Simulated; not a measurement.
Given:

```
CELL_PARAMETERS angstrom
      5.32272     0.00000     0.00000
      2.66136     4.60961     0.00000
      2.66136    -1.53654     2.20665
ATOMIC_POSITIONS crystal
  N  0.00000 0.00000 0.00000
  Cu 0.00000 0.00000 0.50000
  Cu 0.50000 0.00000 0.50000
  Cu 0.50000 0.50000 0.50000
```

No spin polarisation.

Method: r2SCAN/PAW, without spin-orbit coupling. k-mesh 9×9×9 (Γ-centred); smearing 0.05 eV (Fermi–Dirac).

Q: Predict the pressure, gap character and band gap.

A: 
* **Pressure (mean of the normal stresses, compression positive)**: 4.2 kbar
* **Gap character**: indirect, T → F
* **Band gap**: 0.19 eV

The cells carry an imposed strain or load. Whether these cells are dynamically stable was not tested. The final runs are not spin-polarised. The cell was made from Cu₃N (space group Pm-3m, No. 221) by this change: biaxial strain −0.62 %, plane normal [111], relaxed out of plane. The zero or small gap of Cu3N can change with the level of theory.
